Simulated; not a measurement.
## One base run on a (001) slab of AgI (cut from a parent of space group no. 186; 8 atoms in the cell) and variants with one or two settings moved

```xyz
8
Lattice="4.5063 0.0000 0.0000 -2.2531 3.9026 0.0000 0.0000 0.0000 23.8012" Properties=species:S:1:pos:R:3 pbc="T T T"
Ag     0.0000     0.0000     7.2981
Ag     0.0000     0.0000    14.9293
Ag     2.2531     1.3008     8.8701
Ag     0.0000     2.6017    16.5013
I      0.0000     0.0000    17.8012
I      0.0000     0.0000    10.1700
I      2.2531     1.3008     6.0000
I      0.0000     2.6017    13.6312
```

Base run A: PBE, self-consistent single point.

Its settings: kpoints.mp_grid.grid = 9 9 1; hamiltonian.xc = pbe; hamiltonian.pseudopotentials = {kind: paw} (the program's default PAW files); scf.occupations.method = methfessel_paxton; scf.occupations.width = 0.1 eV.

The starting cell comes from a database of computed structures (which also holds hypothetical and non-ambient phases and stackings), without a prior relaxation at this level. This one is a layered form of AgI, not the wurtzite phase (β-AgI) that shares its space group: the slab holds two I–Ag–Ag–I sheets, with iodine facing iodine between them. The slab is cut from that crystal, and its faces are unrelaxed. Spin-orbit coupling is off. Spin polarisation is off, though cut faces can carry moments; a gap of a slab can lie between surface states.

ΔF is the free energy per atom less that of run A. A dash stands where there is no value to compare (another energy zero or no entropy term, no result, no spin, no clean gap, or a mesh too coarse for one). Total energies depend on the potentials, the functional and any Hubbard or dispersion term, so they are compared only between runs that share all of them.

```csv
run,change,ΔF (meV/atom),largest force (eV/Å),gap on the mesh (eV),k-points
A,base,0.00,0.084,1.830,12
B,kpoints.mp_grid.grid: 9 9 1 → 4 4 1,3.8,0.091,1.827,4
C,hamiltonian.dispersion: default → d3bjatm [PBE-D3BJ-ATM],–,0.059,1.830,12
D,scf.convergence.dr2_threshold: default (1e-07 eV) → 0.0001 eV,0.00,0.084,1.830,12
E,vacuum of 12 angstrom (first run: 12 Å); efield.axis: default → 3; efield.dipole_correction: default → true,0.00,0.084,1.830,12
F,scf.mixing.preconditioner: default (the program chose Resta) → none,0.00,0.084,1.829,12
G,scf.mixing.algorithm: default (the program chose MSR1) → broyden; scf.mixing.beta: default → 0.2,0.00,0.084,1.830,12
```

Run C against A: The largest force goes from 0.084 to 0.059 eV/Å and the gap on the mesh stays at 1.830 eV.

Run B against A: The free energy goes up by 3.8 meV/atom, the largest force goes from 0.084 to 0.091 eV/Å and the gap on the mesh hardly changes (1.830 to 1.827 eV).

Run E against A: The free energy hardly moves (within 1 meV/atom), the largest force stays at 0.084 eV/Å and the gap on the mesh stays at 1.830 eV.

Keys are those of the program.
